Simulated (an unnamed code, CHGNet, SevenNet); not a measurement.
**How well does each level of theory give the enthalpy of formation of B20 (FeSi-type) MnSi?**

Reference value: -0.408 ± 0.02 eV/atom (measured, 298 K, copied from a table, unchecked, no zero-point or thermal correction; as tabulated in Wang et al. (2021), doi:10.1038/s41598-021-94550-5).

```
level (code)     value (eV/atom)  difference (eV/atom)
---------------  ---------------  --------------------
CHGNet 0.3.0              -0.491                -0.083
CHGNet-r²SCAN             -0.438                -0.030
SevenNet-l3i5             -0.468                -0.060
LDA (unnamed code)              -0.516                -0.108
PBE (unnamed code)              -0.452                -0.044
PBEsol (unnamed code)           -0.528                -0.120
r²SCAN (unnamed code)           -0.399                +0.009
```

Once the reference is moved by up to 0.100 eV/atom (a margin picked here for doubts on the reference and the settings, and for temperature and zero-point motion) and values within 0.010 eV/atom count as equal, the nearest can be r²SCAN (+0.009 eV/atom), CHGNet-r²SCAN (-0.030 eV/atom), PBE (-0.044 eV/atom), SevenNet-l3i5 (-0.060 eV/atom), CHGNet 0.3.0 (-0.083 eV/atom) or LDA (-0.108 eV/atom). Within the reference's own bar: r²SCAN.

The measured value isn't corrected to a static lattice, so vibrations enter the comparison. Spin-polarised runs: LDA (parallel moments), PBE (parallel moments), PBEsol (parallel moments), r²SCAN (parallel moments). CHGNet 0.3.0: the energies of CHGNet 0.3.0 can hold anion corrections fitted to measured formation enthalpies. LDA, PBE, PBEsol, r²SCAN: the magnetic order was assumed, not searched for or taken from measurement. Values are at the level's own equilibrium cell. The unnamed code's density-functional and Hartree–Fock values are scalar-relativistic unless marked +SOC, with PAW data made under PBE.

Machine-learned potentials (CHGNet 0.3.0, CHGNet-r²SCAN, SevenNet-l3i5) are trained on DFT data: a solid inside that data is no test of them.

Differences are worked out from the printed values.

The unnamed code is a first-principles code.
